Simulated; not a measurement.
Starting structure for Cl on the 1x1 (101) surface of tetragonal HfO2 (a metastable polymorph) (cut with top plane O), one in a 2x1 cell, started at the site 'bridge Hf-O (span 2.0 Å)'.

Host crystal: tetragonal HfO2, with a band gap (PBE, scalar-relativistic without spin-orbit coupling).

```
CELL_PARAMETERS angstrom
      7.20873     0.00000     0.00000
      0.00000     6.37980     0.00000
      0.00000     0.00000    27.00000
ATOMIC_POSITIONS crystal
  O  0.25000 0.49823 0.35994
  O  0.75000 0.49823 0.35994
  O  0.00000 0.06249 0.36635
  O  0.50000 0.06249 0.36635
  Hf 0.00000 0.67743 0.39515
  Hf 0.50000 0.67743 0.39515
  Hf 0.25000 0.20103 0.38953
  Hf 0.75000 0.20103 0.38953
  O  0.25000 0.82681 0.41413
  O  0.75000 0.82681 0.41413
  O  0.00000 0.39012 0.42622
  O  0.50000 0.39012 0.42622
  O  0.25000 0.16626 0.46739
  O  0.75000 0.16626 0.46739
  O  0.00000 0.72762 0.47620
  O  0.50000 0.72762 0.47620
  Hf 0.00000 0.35300 0.50309
  Hf 0.50000 0.35300 0.50309
  Hf 0.25000 0.87026 0.49690
  Hf 0.75000 0.87026 0.49690
  O  0.25000 0.49563 0.52380
  O  0.75000 0.49563 0.52380
  O  0.00000 0.05699 0.53261
  O  0.50000 0.05699 0.53261
  O  0.25000 0.83313 0.57378
  O  0.75000 0.83313 0.57378
  O  0.00000 0.39644 0.58587
  O  0.50000 0.39644 0.58587
  Hf 0.00000 0.02223 0.61047
  Hf 0.50000 0.02223 0.61047
  Hf 0.25000 0.54583 0.60485
  Hf 0.75000 0.54583 0.60485
  O  0.25000 0.16076 0.63365
  O  0.75000 0.16076 0.63365
  O  0.00000 0.72503 0.64006
  O  0.50000 0.72503 0.64006
  Cl 0.12500 0.09150 0.70895
```

The numbers are results of PBE (plane waves to 420 eV, PAW), not measurements.

Model: 37-atom slab, 7.6 Å thick at the start under the adsorbate (thin: gaps and levels are the slab's own), 3x3x1 mesh, Fermi-Dirac 0.01 eV, dipole correction, 16 atoms held, the rest relaxed; no symmetry held; spin-polarised, no spin-orbit, no U, no dispersion correction. Held atoms (counted from 1): 1, 2, 3, 4, 5, 6, 7, 8, 9, 10, 11, 12, 13, 14, 15, 16.

Task: Which atoms move most when this structure relaxes, how far, and what energy is gained?

Result: the energy falls by 0.34 eV. The run ends with a moment of 1.0 μB a cell. At the end it is bonded to Hf. In PBE it is, or lies within 0.03 eV of, the lowest of the starts that converged. Moves over a fifth of the largest (Å, atoms counted from 1):

```csv
atom,Δx,Δy,Δz
Cl37,-0.31,0.33,-0.17
O33,0.11,0.12,-0.09
Hf30,0.05,-0.12,-0.04
O34,-0.07,0.06,-0.10
O28,-0.02,0.06,-0.08
```

Path of the relaxation:

| step | E − E_final (eV) | largest force component (eV/Å) |
|---|---|---|
| 1 | 0.339 | 1.162 |
| 2 | 0.136 | 0.473 |
| 4 | 0.025 | 0.210 |
| 5 | 0.017 | 0.213 |
| 6 | 0.004 | 0.095 |
| 7 | 0.002 | 0.084 |
| 9 | 0.000 | 0.025 |
| 10 | 0.000 | 0.025 |
